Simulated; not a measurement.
Start of a relaxation of KTaO3/KNbO3 cubic perovskite (001) superlattice K8Nb3Ta5O24 on SrTiO3, with like interfaces (KNbO3 held in this type, which need not be the stable form; untilted and non-polar, as the cell's symmetry holds it, where a distortion can lie lower):

```
CELL_PARAMETERS angstrom
      3.93647     0.00000     0.00000
      0.00000     3.93647     0.00000
      0.00000     0.00000    32.86756
ATOMIC_POSITIONS crystal
  K  0.00000 0.00000 0.06221
  O  0.50000 0.50000 0.06221
  Ta 0.50000 0.50000 0.12442
  O  0.50000 0.00000 0.12442
  O  0.00000 0.50000 0.12442
  K  0.00000 0.00000 0.18663
  O  0.50000 0.50000 0.18663
  Ta 0.50000 0.50000 0.24884
  O  0.50000 0.00000 0.24884
  O  0.00000 0.50000 0.24884
  K  0.00000 0.00000 0.31105
  O  0.50000 0.50000 0.31105
  Ta 0.50000 0.50000 0.37326
  O  0.50000 0.00000 0.37326
  O  0.00000 0.50000 0.37326
  K  0.00000 0.00000 0.43547
  O  0.50000 0.50000 0.43547
  Ta 0.50000 0.50000 0.49767
  O  0.50000 0.00000 0.49767
  O  0.00000 0.50000 0.49767
  K  0.00000 0.00000 0.55988
  O  0.50000 0.50000 0.55988
  Nb 0.50000 0.50000 0.62287
  O  0.50000 0.00000 0.62287
  O  0.00000 0.50000 0.62287
  K  0.00000 0.00000 0.68585
  O  0.50000 0.50000 0.68585
  Nb 0.50000 0.50000 0.74884
  O  0.50000 0.00000 0.74884
  O  0.00000 0.50000 0.74884
  K  0.00000 0.00000 0.81182
  O  0.50000 0.50000 0.81182
  Nb 0.50000 0.50000 0.87481
  O  0.50000 0.00000 0.87481
  O  0.00000 0.50000 0.87481
  K  0.00000 0.00000 0.93779
  O  0.50000 0.50000 0.93779
  Ta 0.50000 0.50000 0.00000
  O  0.50000 0.00000 0.00000
  O  0.00000 0.50000 0.00000
```

All values below come from PBE (plane waves to 420 eV, PAW). Spin–orbit coupling is left out; the runs are not spin-polarised. Its k-point mesh 6×6×1, Fermi–Dirac width 0.01 eV.

Held fixed: cell quantities a, b, angles; free forces relaxed under 0.02 eV/Å.

Question: What does it relax into, and how much energy is released?

Answer: The energy falls by 0.098 eV, and the end has space group P4/mmm, which the start had and the run cannot lower.

```
CELL_PARAMETERS angstrom
      3.93647     0.00000     0.00000
      0.00000     3.93647     0.00000
      0.00000     0.00000    32.48103
ATOMIC_POSITIONS crystal
  K  0.00000 0.00000 0.06139
  O  0.50000 0.50000 0.06143
  Ta 0.50000 0.50000 0.12390
  O  0.50000 0.00000 0.12389
  O  0.00000 0.50000 0.12389
  K  0.00000 0.00000 0.18636
  O  0.50000 0.50000 0.18637
  Ta 0.50000 0.50000 0.24884
  O  0.50000 0.00000 0.24884
  O  0.00000 0.50000 0.24884
  K  0.00000 0.00000 0.31131
  O  0.50000 0.50000 0.31131
  Ta 0.50000 0.50000 0.37378
  O  0.50000 0.00000 0.37378
  O  0.00000 0.50000 0.37378
  K  0.00000 0.00000 0.43629
  O  0.50000 0.50000 0.43625
  Ta 0.50000 0.50000 0.49873
  O  0.50000 0.00000 0.49878
  O  0.00000 0.50000 0.49878
  K  0.00000 0.00000 0.56155
  O  0.50000 0.50000 0.56122
  Nb 0.50000 0.50000 0.62375
  O  0.50000 0.00000 0.62381
  O  0.00000 0.50000 0.62381
  K  0.00000 0.00000 0.68633
  O  0.50000 0.50000 0.68629
  Nb 0.50000 0.50000 0.74884
  O  0.50000 0.00000 0.74884
  O  0.00000 0.50000 0.74884
  K  0.00000 0.00000 0.81134
  O  0.50000 0.50000 0.81138
  Nb 0.50000 0.50000 0.87392
  O  0.50000 0.00000 0.87387
  O  0.00000 0.50000 0.87387
  K  0.00000 0.00000 0.93612
  O  0.50000 0.50000 0.93645
  Ta 0.50000 0.50000 0.99895
  O  0.50000 0.00000 0.99889
  O  0.00000 0.50000 0.99889
```
